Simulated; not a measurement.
The reference is TlInTe$_{2}$ (space group I4/mcm, No. 140; a = 8.4029 Å, c = 7.1326 Å). Axes: x, y, z lie along a, b, c of the conventional cell.

The change: tensile biaxial strain of 1.83 % in the plane normal to [001], as in epitaxy on a mismatched substrate; the out-of-plane cell vector and the atoms relax.

Levels (PAW): PBEsol (420 eV, without spin-orbit coupling); r2SCAN (500 eV, no spin-orbit coupling).

The geometry is relaxed with PBEsol.

- PBEsol smallest direct gap: 0.47 eV
- PBEsol band gap: 0.43 eV
- PBEsol width of the top valence band: 1.02 eV

### Question
What does r2SCAN give at this geometry for the smallest direct gap, band gap and width of the top valence band?

### Answer
The smallest direct gap goes up by 0.39 eV to 0.86 eV; the band gap rises by 0.39 eV (0.43 eV → 0.82 eV); the width of the top valence band is nearly the same (1.02 eV against 1.03 eV).

Single points use the geometry relaxed with PBEsol. With Te and Tl present, leaving out spin-orbit coupling can change the band edges. Stability against distortions was not tested.
